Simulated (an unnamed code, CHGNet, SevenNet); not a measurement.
Volume per atom of PbS (Cmcm, No. 63, 4 atoms in the cell; start mp-1018115; another space group than a measured phase of this formula) at several levels of theory

No measured value is used here.

```
level (code)         value (Å³/atom)
-------------------  ---------------
CHGNet 0.3.0                   28.98
SevenNet-0                     27.66
SevenNet-l3i5                  27.74
LDA (unnamed code)                   24.25
PBE (unnamed code)                   27.52
PBEsol (unnamed code)                25.14
PBE-D3(BJ) (unnamed code)            25.51
PBE-D4 (unnamed code)                25.54
```

Density-functional levels without +SOC have no spin–orbit coupling. CHGNet 0.3.0: the cell has another shape than the first-principles one, perhaps another minimum in the same group. CHGNet 0.3.0, SevenNet-0, SevenNet-l3i5, LDA, PBE, PBEsol, PBE-D3(BJ), PBE-D4: the relaxation could not lower the start's symmetry, so the cell can be a saddle point above a distorted one. PBE-D3(BJ), PBE-D4: a distance lies near a switch of the dispersion term, which can move the cell. The unnamed code's density-functional and Hartree–Fock values are scalar-relativistic unless marked +SOC, with PAW data made under PBE.

Machine-learned potentials (CHGNet 0.3.0, SevenNet-0, SevenNet-l3i5) are trained on DFT data: a solid inside that data is no test of them.

A start named mp-… is a Materials Project structure, which need not be a measured phase.

The unnamed code is a quantum-chemistry and plane-wave program.
